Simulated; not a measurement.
Take Hf3N4 (space group R-3m, No. 166; a = 3.3846 Å, c = 24.9461 Å (hexagonal axes); a cell from a computed database, its experimental status unchecked) as the base.

The change: the cell is scaled by 0.9677 in all directions, atoms relaxed at fixed cell.

Levels (PAW): PBEsol (420 eV, spin-orbit coupling left out); r2SCAN (500 eV, no spin-orbit coupling); HSE06 (420 eV, spin-orbit coupling left out).

One geometry, relaxed with PBEsol, under each level:

```json
[
 {"level": "PBEsol", "band gap": "0.68 eV", "lowest conduction level above the VBM at special points": "F 0.68 eV; Γ 1.17 eV; L 1.18 eV; T 1.48 eV", "pressure": "27.55 GPa"},
 {"level": "r2SCAN", "band gap": "1.04 eV", "lowest conduction level above the VBM at special points": "F 1.04 eV; Γ 1.53 eV; L 1.50 eV; T 1.82 eV", "pressure": "32.81 GPa"},
 {"level": "HSE06", "band gap": "(withheld)", "lowest conduction level above the VBM at special points": "(withheld)", "pressure": "–"}
]
```

Task: Give the withheld HSE06 results.

Result: 
- HSE06, band gap: 1.55 eV
- HSE06, lowest conduction level above the VBM at special points: F 1.55 eV; Γ 2.16 eV; L 2.06 eV

Single points use the geometry relaxed with PBEsol. Their cutoffs differ, which shifts pressures a little. HSE06 was sampled on its mesh, a few special points and the semilocal edge points, so its gap is an upper bound. With Hf present, leaving out spin-orbit coupling can change the band edges. The cells carry an imposed strain or load. No phonon test of stability was made.
